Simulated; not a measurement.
WCl6 (R-3, No. 148) was calculated with LDA (plane waves, PAW).

Run with plane-wave cutoff 500 eV, 8×8×8 k mesh, gaussian smearing 0.02 eV, no spin polarisation, scalar-relativistic PAW data made under PBE.

Cell (relaxed at this level):

```
WCl6
1.0
    2.93258     1.69313     5.32840
   -2.93258     1.69313     5.32840
    0.00000    -3.38625     5.32840
W Cl
1 6
Direct
  0.00000   0.00000   0.00000
  0.91478   0.60241   0.23624
  0.08522   0.39759   0.76376
  0.23624   0.91478   0.60241
  0.76376   0.08522   0.39759
  0.60241   0.23624   0.91478
  0.39759   0.76376   0.08522
```

**Question.** Give the computed band gap.

**Answer.** 
* **band gap**: 1.36 eV (on the SCF k mesh)

Note: the volume lies 11 % below that of the published cell.

Spin–orbit coupling is not included.

Static lattice: no zero-point or thermal effects.

It cost around 100 core-seconds (rough) of CPU time.
